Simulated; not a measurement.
A computed series for NaI: response to strain

The parent structure is NaI in the rock salt structure (space group Fm-3m, No. 225; a = 6.528 Å).

Strains are applied to the cell and any free atomic positions relax.

Level of theory: PBE (PAW; 420 eV plane waves; without spin-orbit coupling).

| isotropic strain (%) | band gap (eV) |
|---|---|
| -3 | 3.83 |
| -2.5 | 3.78 |
| -2 | ? |
| -1.5 | 3.70 |
| -1 | 3.66 |
| -0.5 | 3.62 |
| 0 | 3.58 |
| 1 | 3.50 |
| 2.5 | 3.40 |

Task: Fit E_g = E₀ + Dε (ε in %) to the rows shown and predict the withheld row.

Result: Least squares on the printed values gives E₀ = 3.58 eV, D = -78.3 meV per % of strain (largest residual 0.01 eV); this predicts 3.74 eV, and the run gives 3.74 eV, in agreement.

With I present, leaving out spin-orbit coupling can change the band edges. Stability against distortions was not tested.
